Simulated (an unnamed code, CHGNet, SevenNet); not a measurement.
## Ta5Si3 (I4/mcm, No. 140): properties by level of theory

```
level (code)              lattice parameter a (Å)  lattice parameter c (Å)
------------------------  -----------------------  -----------------------
CHGNet 0.3.0 (CHGNet)                       6.597                   11.800
SevenNet-0 (SevenNet)                           …                   11.957
SevenNet-l3i5 (SevenNet)                        …                   11.941
PBE-D4 (unnamed code)                             6.521                        …
```

**Question.** Complete the blanks.

**Answer.** 
- SevenNet-0 (SevenNet), lattice parameter a (Å): 6.557
- SevenNet-l3i5 (SevenNet), lattice parameter a (Å): 6.562
- PBE-D4 (unnamed code), lattice parameter c (Å): 11.864

The unnamed code's density-functional and Hartree–Fock values are scalar-relativistic unless marked +SOC, with PAW data made under PBE.

The computed numbers hold no vibrational or temperature effects.
